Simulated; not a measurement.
Input:

```
CELL_PARAMETERS angstrom
      4.16000     0.00000     0.00000
      2.08000     3.60267     0.00000
      2.08000    -1.20089     3.54504
ATOMIC_POSITIONS crystal
  Pb 0.00000 0.00000 0.00000
  F  0.50489 0.24756 0.74267
  F  0.49511 0.75244 0.25733
```

No spin polarisation.

All numbers come from plane-wave PAW DFT at the PBE level (unnamed code 420 eV), scalar-relativistic without spin-orbit coupling. k-mesh 10×10×10 (Γ-centred); smearing 0.05 eV (Fermi–Dirac).

Problem. Predict the in-plane stress, electron mass and gap character.

Solution. 
- Mean in-plane stress (compression positive) = +1.8 GPa
- Electron mass = 2.6 mₑ along k, 0.50 mₑ across (at X)
- Gap character = indirect, H₂ → F

Spin-orbit coupling, missing from the scalar runs, can matter with Pb. The cells carry an imposed strain or load. Masses are band curvatures over ±0.01 Å⁻¹ around the edge. Along k means along the line from Γ to the band edge. Whether these cells are dynamically stable was not tested. The cell was made from PbF$_{2}$ in the fluorite structure (space group Fm-3m, No. 225) by this change: biaxial strain −1.96 %, plane normal [111], relaxed out of plane.
